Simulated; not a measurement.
Given:

Host crystal: fluorite-type NiSi2, a metal or without a clear band gap (PBE).

End structure of Cl on the 1x1 (111) surface of fluorite-type NiSi2 (cut with top plane Si), one in a 2x2 cell, started at the site 'top Si':

```
CELL_PARAMETERS angstrom
      7.70077     0.00000     0.00000
     -3.85038     6.66906     0.00000
      0.00000     0.00000    27.00000
ATOMIC_POSITIONS crystal
  Si 0.00000 0.00000 0.35911
  Si 0.00000 0.50000 0.35911
  Si 0.50000 0.00000 0.35911
  Si 0.50000 0.50000 0.35911
  Ni 0.16667 0.33333 0.38513
  Ni 0.16667 0.83333 0.38513
  Ni 0.66667 0.33333 0.38513
  Ni 0.66667 0.83333 0.38513
  Si 0.33333 0.16667 0.41175
  Si 0.33333 0.66667 0.41175
  Si 0.83333 0.16667 0.41175
  Si 0.83333 0.66667 0.41175
  Si 0.16667 0.33333 0.47100
  Si 0.16667 0.83333 0.47100
  Si 0.66667 0.33333 0.47100
  Si 0.66667 0.83333 0.47100
  Ni 0.33310 0.16690 0.49988
  Ni 0.33310 0.66620 0.49988
  Ni 0.83380 0.16690 0.49988
  Ni 0.83333 0.66667 0.49931
  Si 0.99991 0.99983 0.52901
  Si 0.99991 0.50009 0.52901
  Si 0.50000 0.00000 0.52903
  Si 0.50017 0.50009 0.52901
  Si 0.33362 0.16638 0.58894
  Si 0.33362 0.66723 0.58894
  Si 0.83277 0.16638 0.58894
  Si 0.83333 0.66667 0.58759
  Ni 0.99974 0.99948 0.61425
  Ni 0.99974 0.50026 0.61425
  Ni 0.50000 0.00000 0.61479
  Ni 0.50052 0.50026 0.61425
  Si 0.16667 0.33333 0.64420
  Si 0.16587 0.83294 0.64123
  Si 0.66706 0.33413 0.64123
  Si 0.66706 0.83294 0.64123
  Cl 0.16667 0.33333 0.72186
```

Model: 37-atom slab, 7.6 Å thick at the start under the adsorbate (thin: gaps and levels are the slab's own), 4x4x1 mesh, Fermi-Dirac 0.1 eV, dipole correction, 16 atoms held, the rest relaxed; symmetry of the start imposed; no spin (magnetic order not tried), no spin-orbit, no U, no dispersion correction. At the end it is bonded to Si. In PBE it is, or lies within 0.03 eV of, the lowest of the starts that converged.

A negative adsorption energy means that the adsorbate is more stable on the surface than in its reference.

Problem. Predict the work function of the top face from PBE.

Solution. 5.02 eV

Problem. What is the computed change of the step from the bottom to the top vacuum level, against the clean slab (PBE)?

Solution. 0.44 eV

Problem. What change of the work function does PBE give?

Solution. 0.46 eV

Problem. Predict the adsorption energy against ½ Cl2(g) from PBE.

Solution. -2.02 eV
